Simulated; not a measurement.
## Response to strain in W

Base system: W in the bcc (W type) structure (space group Im-3m, No. 229; relaxed with 0.1 eV smearing).

```yaml
crystal:
  lattice:
    - [-1.59190, 1.59190, 1.59190]
    - [1.59190, -1.59190, 1.59190]
    - [1.59190, 1.59190, -1.59190]
  atoms:
    - { symbol: W, position: [0.00000, 0.00000, 0.00000] }
```

Cartesian axes are those of the cell as printed.

Strains are applied to the cell and any free atomic positions relax; under biaxial strain the out-of-plane vector relaxes too.

Levels (PAW): PBE (420 eV, no spin-orbit coupling); r2SCAN (500 eV, without spin-orbit coupling).

The base cell above is that of PBE; each level relaxes its own structures.

Notes on the quantities. energy relative to the base: free energy F.

```csv
case,"energy relative to the base, PBE","energy relative to the base, r2SCAN"
"biaxial strain −4.64 %, plane normal [001], relaxed out of plane",+127 meV/atom,+137 meV/atom
"biaxial strain −3.42 %, plane normal [001], relaxed out of plane",+68 meV/atom,+74 meV/atom
"biaxial strain −3.08 %, plane normal [001], relaxed out of plane",+55 meV/atom,+59 meV/atom
"biaxial strain +0.94 %, plane normal [001], relaxed out of plane",+4.8 meV/atom,+5.2 meV/atom
"biaxial strain +4.55 %, plane normal [001], relaxed out of plane",+105 meV/atom,+113 meV/atom
isotropic strain −5.83 %,+0.563 eV/atom,+0.583 eV/atom
uniaxial strain ε_yy = +2.84 %,+19 meV/atom,+21 meV/atom
uniaxial strain ε_zz = +5.02 %,+58 meV/atom,+61 meV/atom
uniaxial strain ε_zz = +5.38 %,+66 meV/atom,+70 meV/atom
"strain tensor (xx, yy, zz, yz, xz, xy) = (+0.36, −2.30, −0.50, +1.43, +0.75, +1.38) %",+29 meV/atom,+30 meV/atom
tensor shear ε_xz = +2.32 %,+15 meV/atom,+16 meV/atom
"strain tensor (xx, yy, zz, yz, xz, xy) = (+1.04, −0.25, −1.16, −0.41, +0.95, −0.52) %",+7.8 meV/atom,+8.3 meV/atom
```

PBE lies below r2SCAN in every row, by 0.4 meV/atom to 20 meV/atom. They put the cases in the same order.

Stability against distortions was not tested. The final runs are not spin-polarised.
